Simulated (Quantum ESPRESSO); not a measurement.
Worked example: zone-centre phonon calculation of Sn (I4_1/amd, 2 atoms in the cell) in Quantum ESPRESSO.

Computed with PBE, SSSP 1.1.2 efficiency (PBE) pseudopotentials (plane waves; Quantum ESPRESSO 7.5).

```yaml
crystal:
  lattice:
    - [2.91456, -2.91456, 1.58539]
    - [2.91456, 2.91456, 1.58539]
    - [-2.91456, -2.91456, 1.58539]
  atoms:
    - { symbol: Sn, position: [0.50000, 0.25000, 0.75000] }
    - { symbol: Sn, position: [0.00000, 0.00000, 0.00000] }
```

Reference input (self-consistent single point, DFT, PBE, plane waves, SSSP 1.1.2 efficiency (PBE) pseudopotentials): ecutwfc = 40 Ry; ecutrho = 320 Ry; occupations = smearing; smearing = methfessel-paxton; degauss = 0.019992 Ry; potentials = {Sn: Sn_pbe_v1.uspp.F.UPF}; K_POINTS = automatic 8 8 8 0 0 0; conv_thr = 1e-09 Ry; mixing_beta = 0.4. This run's input differs from it in these lines:

```diff
@@ -22,3 +22,3 @@
 &electrons
-   conv_thr = 1.0d-9
+   conv_thr = 7.3e-06
    mixing_beta = 0.4
```

Step 2 (ph.x):

```fortran
phonons at the zone centre
&inputph
   prefix = 'sn'
   outdir = './tmp'
   tr2_ph = 1.0d-14
   fildyn = 'dyn.G'
/
0.0 0.0 0.0
```

Step 3 (dynmat.x):

```fortran
&input
   fildyn = 'dyn.G'
   asr = 'simple'
/
```

The program printed (abridged):

Output of step 1:

```
     Self-consistent Calculation

     iteration #  1     ecut=    40.00 Ry     beta= 0.40

---- Real-time Memory Report at c_bands before calling an iterative solver
           156 MiB given to the printing process from OS
            50 MiB allocation reported by mallinfo(arena+hblkhd)
------------------

     total energy              =    -326.23825413 Ry
     estimated scf accuracy    <       2.12160566 Ry

     iteration #  2     ecut=    40.00 Ry     beta= 0.40

---- Real-time Memory Report at c_bands before calling an iterative solver
           191 MiB given to the printing process from OS
   [... lines left out ...]

---- Real-time Memory Report at c_bands before calling an iterative solver
           192 MiB given to the printing process from OS
            66 MiB allocation reported by mallinfo(arena+hblkhd)
------------------

     total energy              =    -326.47140772 Ry
     estimated scf accuracy    <       0.00000984 Ry

     iteration #  6     ecut=    40.00 Ry     beta= 0.40

---- Real-time Memory Report at c_bands before calling an iterative solver
           192 MiB given to the printing process from OS
            67 MiB allocation reported by mallinfo(arena+hblkhd)
------------------
     End of self-consistent calculation

     the Fermi energy is    10.8676 ev

!    total energy              =    -326.47140787 Ry
     estimated scf accuracy    <       0.00000050 Ry
     smearing contrib. (-TS)   =      -0.00030907 Ry
     internal energy E=F+TS    =    -326.47109880 Ry

     convergence has been achieved in   6 iterations

     Forces acting on atoms (cartesian axes, Ry/au):

     atom    1 type  1   force =     0.00000000    0.00000000   -0.00000000
     atom    2 type  1   force =     0.00000000   -0.00000000    0.00000000

     Total force =     0.000000     Total SCF correction =     0.000000

          total   stress  (Ry/bohr**3)                   (kbar)     P=       23.10
   0.00012574   0.00000000   0.00000000           18.50        0.00        0.00
   0.00000000   0.00012574   0.00000000            0.00       18.50        0.00
   0.00000000  -0.00000000   0.00021964            0.00       -0.00       32.31

   JOB DONE.
```

Output of step 2:

```
     Reading xml data from directory:

     ./tmp/sn.save/

     G-vector sticks info
     --------------------
     sticks:   dense  smooth     PW     G-vecs:    dense   smooth      PW
     Sum        1757     883    319                35109    12445    2691

     Reading collected, re-writing distributed wavefunctions in ./tmp/

     Number and degeneracy of irreps per q-point
       N         xq(1)         xq(2)         xq(3)   N irreps
       1   0.000000000   0.000000000   0.000000000       4
        1   2   1   2

     Calculation of q =    0.0000000   0.0000000   0.0000000

     phonons at the zone centre

     bravais-lattice index     =            7
     lattice parameter (alat)  =      11.0154  a.u.
     unit-cell volume          =     363.5280 (a.u.)^3
   [... lines left out ...]
     Q(r) pseudized with  6 coefficients,  rinner =    1.200   1.200   1.200
                                                       1.200   1.200

     Mode symmetry, D_4h(4/mmm) point group:

     Atomic displacements:
     There are    4 irreducible representations

     Representation     1      1 modes -  To be done

     Representation     2      2 modes -  To be done

     Representation     3      1 modes -  To be done

     Representation     4      2 modes -  To be done

     Alpha used in Ewald sum =   2.8000
     Representation #   1 mode #   1

     Self-consistent Calculation

      iter #   1   av.it.:   5.6
      thresh= 1.000E-02 alpha_mix =  0.700 |ddv_scf|^2 =  6.928E-06

      iter #   2   av.it.:   8.3
      thresh= 2.632E-04 alpha_mix =  0.700 |ddv_scf|^2 =  2.208E-07

   [... 3 blocks of this kind left out ...]

      iter #   6   av.it.:   8.6
      thresh= 5.924E-08 alpha_mix =  0.700 |ddv_scf|^2 =  9.303E-16
     End of self-consistent calculation

     Convergence has been achieved

     Representation #   2 modes #   2   3

   [... 2 blocks of this kind left out ...]

     Self-consistent Calculation

      iter #   1   av.it.:   5.7
      thresh= 1.000E-02 alpha_mix =  0.700 |ddv_scf|^2 =  1.758E-06

      iter #   2   av.it.:   9.0
      thresh= 1.326E-04 alpha_mix =  0.700 |ddv_scf|^2 =  5.856E-08

   [... 3 blocks of this kind left out ...]

      iter #   6   av.it.:   9.1
      thresh= 1.113E-08 alpha_mix =  0.700 |ddv_scf|^2 =  4.116E-16

     End of self-consistent calculation

     Convergence has been achieved

     Number of q in the star =    1
     List of q in the star:
          1   0.000000000   0.000000000   0.000000000

     Diagonalizing the dynamical matrix

     q = (    0.000000000   0.000000000   0.000000000 )

   [... lines left out ...]
     freq (    5) =       3.521280 [THz] =     117.457252 [cm-1]
     freq (    6) =       3.521280 [THz] =     117.457252 [cm-1]
 **************************************************************************

     Mode symmetry, D_4h(4/mmm) point group:

     freq (   1-   1) =        -61.6  [cm-1]   --> A_2u X_4' M_4'  I
     freq (   2-   3) =        -61.6  [cm-1]   --> E_u  X_5' M_5'  I
     freq (   4-   4) =        -45.8  [cm-1]   --> B_1g X_2  M_2   R
     freq (   5-   6) =        117.5  [cm-1]   --> E_g  X_5  M_5   R
   JOB DONE.
```

Output of step 3:

```
     diagonalizing the dynamical matrix ...

 q =      0.00000000     0.00000000     0.00000000
 **************************************************************************
     freq (    1) =       0.000000 [THz] =       0.000000 [cm-1]
 (  0.000000   0.000000     0.707107   0.000000     0.000000   0.000000   )
 (  0.000000   0.000000     0.707107   0.000000     0.000000   0.000000   )
     freq (    2) =       0.000000 [THz] =       0.000000 [cm-1]
 ( -0.707107   0.000000     0.000000   0.000000     0.000000   0.000000   )
 ( -0.707107   0.000000     0.000000   0.000000     0.000000   0.000000   )
     freq (    3) =       0.000000 [THz] =       0.000000 [cm-1]
 (  0.000000   0.000000     0.000000   0.000000    -0.707107   0.000000   )
 (  0.000000   0.000000     0.000000   0.000000    -0.707107   0.000000   )
     freq (    4) =       1.232295 [THz] =      41.104921 [cm-1]
 (  0.000000   0.000000     0.000000   0.000000     0.707107   0.000000   )
 (  0.000000   0.000000     0.000000   0.000000    -0.707107   0.000000   )
     freq (    5) =       3.975759
     Polarizability (A^3 units)
     multiply by 1.000000 for Clausius-Mossotti correction
         0.000000    0.000000    0.000000
         0.000000    0.000000    0.000000
         0.000000    0.000000    0.000000

     IR activities are in (D/A)^2/amu units

# mode   [cm-1]    [THz]      IR
    1      0.00    0.0000    0.0000
    2      0.00    0.0000    0.0000
    3      0.00    0.0000    0.0000
    4     41.10    1.2323    0.0000
    5    132.62    3.9758    0.0000
    6    132.62    3.9758    0.0000

   JOB DONE.
```

The run converged in 6 iterations. 

Summary of the result:
| Item | Value |
|---|---|
| Free energy E − TS | -4441.8698 eV |
| Fermi level (on the code's own zero) | 10.87 eV |
| Pressure (not converged at this loose conv_thr; the reference input gives 2.99 GPa) | 2.31 GPa |
| Zone-centre frequencies after the acoustic sum rule (cm⁻¹; negative means imaginary) | 0, 0, 0, 41, 133, 133 |

Before the sum rule is imposed, the acoustic modes lie at about −62 cm⁻¹ instead of zero, and the lowest optical mode (B_1g) at −46 cm⁻¹. The correction is thus as large as this soft mode's frequency and turns it from imaginary to real, so the value of 41 cm⁻¹ is uncertain, and the imaginary value is no sign of an instability.

The starting cell comes from a database of computed structures (which also holds hypothetical and non-ambient phases and stackings), without a prior relaxation at this level. Its lattice was rescaled by a random factor within 2.5 % of one.
